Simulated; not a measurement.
Cell and atoms of amorphous Si24O24C12N12: The frame is taken from the quench, at a set temperature of 300 K (mean kinetic temperature of the stretch 400 K), run with the CHGNet potential and a short-range wall. O and N atoms were pushed apart under 1.9 Å during the dynamics, to hinder bonds among them. The volume is set by the preparation, not predicted. It is a model cell: composition and starting density were chosen by hand, and all elements were melted together. Levels lie close to the Fermi energy in this frame, and no moments were tried. The stretch lasted under a few ps.

```
CNO2Si2
1.0
    9.89293     0.00000     0.00000
    0.00000     9.89293     0.00000
    0.00000     0.00000     9.89293
Si O C N
24 24 12 12
Direct
  0.75445   0.75928   0.19507
  0.62217   0.49665   0.65734
  0.80235   0.74546   0.52075
  0.23091   0.18008   0.33118
  0.39760   0.20682   0.67601
  0.65778   0.87900   0.83772
  0.89974   0.15089   0.05987
  0.21729   0.69576   0.63679
  0.51853   0.56703   0.20437
  0.95971   0.33331   0.28050
  0.30742   0.46078   0.48973
  0.53511   0.78425   0.57432
  0.60644   0.20602   0.92326
  0.87944   0.21787   0.56330
  0.85138   0.27175   0.86921
  0.50263   0.12663   0.20109
  0.04753   0.59791   0.41742
  0.48400   0.82345   0.24931
  0.76843   0.45818   0.09327
  0.08423   0.81291   0.84162
  0.66505   0.34129   0.37403
  0.15626   0.05465   0.59483
  0.16117   0.87343   0.28413
  0.60764   0.07041   0.47037
  0.24174   0.16231   0.68313
  0.82746   0.61848   0.11984
  0.56786   0.22809   0.08410
  0.90882   0.61915   0.50535
  0.46948   0.19574   0.82845
  0.65437   0.65737   0.57928
  0.74281   0.12240   0.54453
  0.28096   0.32674   0.39643
  0.64546   0.41121   0.52027
  0.01457   0.13551   0.52883
  0.47625   0.09899   0.58071
  0.55181   0.85699   0.71658
  0.21713   0.03636   0.42659
  0.19454   0.68472   0.80020
  0.31562   0.84085   0.24642
  0.15947   0.55577   0.54156
  0.52603   0.97347   0.16981
  0.10186   0.72621   0.33516
  0.84599   0.29816   0.40900
  0.05196   0.47292   0.30907
  0.92412   0.74721   0.83419
  0.10003   0.80500   0.57066
  0.33714   0.14698   0.20551
  0.89551   0.31843   0.69488
  0.99428   0.88652   0.07990
  0.37708   0.38751   0.63884
  0.68238   0.03033   0.92648
  0.82636   0.81635   0.76336
  0.72970   0.82389   0.37219
  0.02796   0.95741   0.20618
  0.38441   0.62389   0.44069
  0.59615   0.88501   0.41720
  0.12171   0.90121   0.68199
  0.01293   0.09816   0.19160
  0.71610   0.40892   0.91010
  0.79440   0.00576   0.01728
  0.09144   0.88806   0.99603
  0.84951   0.84506   0.64258
  0.59271   0.72270   0.14602
  0.46423   0.65492   0.33720
  0.07075   0.21126   0.27172
  0.86104   0.32875   0.13764
  0.58115   0.18789   0.34676
  0.65282   0.44853   0.24346
  0.85022   0.87669   0.05472
  0.45785   0.47784   0.69725
  0.68845   0.48809   0.81014
  0.37328   0.71006   0.56163
```

Calculation: PBE, scalar-relativistic without spin-orbit coupling (plane waves to 420 eV, PAW). Sampling: the zone centre alone; Fermi-Dirac width 0.02 eV; no spin polarisation. One k-point is coarse where levels lie close to the Fermi energy, as here: forces can move by some tenths of an eV/Å on a denser mesh.

### Question
What static pressure (without the ions' kinetic part) does the frame have on this sampling and cutoff?

### Answer
2.05 GPa

### Question
Give the forces on the atoms.

### Answer

| atom | Fx | Fy | Fz |
|---|---|---|---|
| Si1 | 0.28 | -0.22 | -1.28 |
| Si2 | -0.86 | 0.62 | 1.78 |
| Si3 | -0.09 | 0.08 | -3.25 |
| Si4 | 0.78 | 0.96 | -1.19 |
| Si5 | 1.37 | -0.04 | 1.50 |
| Si6 | 1.24 | -0.77 | 0.33 |
| Si7 | -0.05 | 1.29 | 0.34 |
| Si8 | -1.08 | 2.45 | 0.22 |
| Si9 | 1.30 | -1.75 | -2.21 |
| Si10 | -0.77 | 1.81 | -0.68 |
| Si11 | -0.27 | -1.17 | -0.01 |
| Si12 | -0.68 | 0.40 | -1.98 |
| Si13 | -0.20 | -1.28 | 0.19 |
| Si14 | -0.73 | -0.99 | 0.06 |
| Si15 | -0.68 | 1.93 | -2.55 |
| Si16 | 0.26 | 2.45 | -0.75 |
| Si17 | -1.39 | 0.49 | 0.05 |
| Si18 | 1.51 | 1.80 | 1.22 |
| Si19 | -2.49 | 2.58 | 0.62 |
| Si20 | -0.01 | 0.11 | -2.11 |
| Si21 | -0.01 | -0.44 | -1.00 |
| Si22 | -2.05 | -0.27 | -0.09 |
| Si23 | 1.60 | -1.34 | 1.52 |
| Si24 | -1.87 | -1.00 | 0.88 |
| O25 | -1.12 | -0.37 | -0.07 |
| O26 | 0.40 | -0.77 | 0.66 |
| O27 | -0.80 | -0.49 | -0.17 |
| O28 | 0.69 | -1.10 | -1.15 |
| O29 | 0.22 | 0.51 | -0.41 |
| O30 | -0.28 | -0.44 | 1.05 |
| O31 | 1.55 | 0.41 | 1.68 |
| O32 | -0.60 | -0.70 | -0.38 |
| O33 | 0.21 | -1.02 | -0.61 |
| O34 | 0.75 | -0.05 | 1.21 |
| O35 | 0.90 | -0.27 | -1.03 |
| O36 | -0.96 | 0.60 | 1.18 |
| O37 | 0.38 | 0.01 | 0.06 |
| O38 | -0.47 | -0.91 | 0.34 |
| O39 | -0.60 | 0.53 | -0.26 |
| O40 | 0.00 | -0.66 | 0.14 |
| O41 | 0.12 | -1.58 | -0.15 |
| O42 | 0.16 | 0.26 | -0.75 |
| O43 | 0.18 | 1.23 | -0.38 |
| O44 | -1.26 | -0.37 | 0.87 |
| O45 | -0.30 | 0.47 | 0.05 |
| O46 | 1.04 | -1.85 | 0.38 |
| O47 | -1.11 | 0.39 | 1.41 |
| O48 | -0.75 | -1.54 | 0.43 |
| C49 | -1.38 | 1.93 | 0.01 |
| C50 | 0.86 | 1.14 | 0.60 |
| C51 | 0.48 | -0.35 | 1.01 |
| C52 | 1.03 | -1.36 | 2.03 |
| C53 | 2.04 | -1.29 | -0.55 |
| C54 | 0.42 | 1.94 | 0.74 |
| C55 | 0.49 | -0.26 | -0.02 |
| C56 | -1.21 | 0.02 | 0.64 |
| C57 | 0.70 | 1.46 | 0.14 |
| C58 | -0.40 | 0.40 | 0.94 |
| C59 | 2.13 | -0.05 | 0.85 |
| C60 | 0.45 | -0.28 | 0.02 |
| N61 | 0.93 | -1.92 | -0.84 |
| N62 | -1.07 | 1.18 | -0.29 |
| N63 | -1.53 | 0.56 | -0.86 |
| N64 | -1.96 | 0.19 | 3.28 |
| N65 | 1.35 | -3.56 | -1.18 |
| N66 | 3.03 | -2.76 | 0.92 |
| N67 | 0.59 | 0.78 | -0.25 |
| N68 | -0.26 | 1.31 | -0.76 |
| N69 | -1.19 | -0.08 | 1.01 |
| N70 | 0.63 | -0.35 | -0.44 |
| N71 | -0.39 | 1.54 | -0.85 |
| N72 | 0.78 | -0.16 | -1.82 |
(forces in eV/Å)
